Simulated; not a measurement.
Results of PBEsol (PAW) for LaN (model structure, started from the HgO type, Fm-3m, No. 225, 6 atoms in the cell).

Settings: plane-wave cutoff 520 eV, 12×12×4 k mesh (along the axes of the cell as run), Fermi–Dirac smearing 0.01 eV, scalar-relativistic PAW data made under PBE.

Cell (relaxed at this level):

```cif
data_La4N4
_chemical_formula_sum 'La4 N4'
_space_group_name_H-M_alt 'Fm-3m'
_space_group_IT_number 225
_space_group_name_Hall '-F 4 2 3'
_cell_length_a 5.25303
_cell_length_b 5.25303
_cell_length_c 5.25303
_cell_angle_alpha 90.000
_cell_angle_beta 90.000
_cell_angle_gamma 90.000
loop_
_atom_site_label
_atom_site_type_symbol
_atom_site_symmetry_multiplicity
_atom_site_Wyckoff_symbol
_atom_site_fract_x
_atom_site_fract_y
_atom_site_fract_z
_atom_site_occupancy
La1 La 4 b 0.50000 0.50000 0.50000 1
N1 N 4 a 0.00000 0.00000 0.00000 1
```
(The calculation used a cell of 6 atoms; values per cell refer to that cell.)

Question: Estimate the band gap, Γ–Γ gap and bulk modulus that the calculation returns.

Answer: 
- band gap: 0.03 eV (on the SCF k mesh)
- Γ–Γ gap: 3.19 eV
- bulk modulus: 129 GPa

Note: the bulk modulus is −V dP/dV from two relaxed cells at ±2 % in volume.

Spin–orbit coupling is not included; it can close the smallest gap of 0.03 eV.

Static lattice: no zero-point or thermal effects.

Cost on a shared machine: around 5 core-minutes (rough).

A model structure was made by putting elements into a prototype or built by hand; here it ended with the formula and space group of a phase in our tables.
